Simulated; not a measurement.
## One-dimensional ZnO body, 16 atoms a period

These are PBE (plane waves to 420 eV, PAW) values and carry that method's errors. Mesh 1×1×10. No spin polarisation was allowed, though bare O edges can be magnetic, so the missing gap is that of the non-magnetic state. Isolated but for its images some 11 Å away. A hypothetical model: a flat honeycomb ribbon one atom thick, with bare zigzag edges, one ending in Zn and the other in O. It keeps the symmetry and period of its start, so it need not be a minimum against all distortions. Buckling under compression is shut out by symmetry and the short period.

```
Quantity                                                        Value
-----------------------------------------------  --------------------
period along the axis (16 atoms)                              3.347 Å
largest distance between nuclei across the axis               20.12 Å
PBE gap                                          none (under 0.01 eV)
axial stiffness dF/dε                                          105 nN
```

```yaml
crystal:
  lattice:
    - [32.00000, 0.00000, 0.00000]
    - [0.00000, 11.00000, 0.00000]
    - [0.00000, 0.00000, 3.34721]
  atoms:
    - { symbol: Zn, position: [0.20819, 0.50000, 0.00000] }
    - { symbol: O, position: [0.18757, 0.50000, 0.50000] }
    - { symbol: Zn, position: [0.29517, 0.50000, 0.50000] }
    - { symbol: O, position: [0.26936, 0.50000, 0.00000] }
    - { symbol: Zn, position: [0.38228, 0.50000, 0.00000] }
    - { symbol: O, position: [0.35516, 0.50000, 0.50000] }
    - { symbol: Zn, position: [0.46949, 0.50000, 0.50000] }
    - { symbol: O, position: [0.44210, 0.50000, 0.00000] }
    - { symbol: Zn, position: [0.55673, 0.50000, 0.00000] }
    - { symbol: O, position: [0.52930, 0.50000, 0.50000] }
    - { symbol: Zn, position: [0.64395, 0.50000, 0.50000] }
    - { symbol: O, position: [0.61660, 0.50000, 0.00000] }
    - { symbol: Zn, position: [0.73102, 0.50000, 0.00000] }
    - { symbol: O, position: [0.70411, 0.50000, 0.50000] }
    - { symbol: Zn, position: [0.81633, 0.50000, 0.50000] }
    - { symbol: O, position: [0.79263, 0.50000, 0.00000] }
```
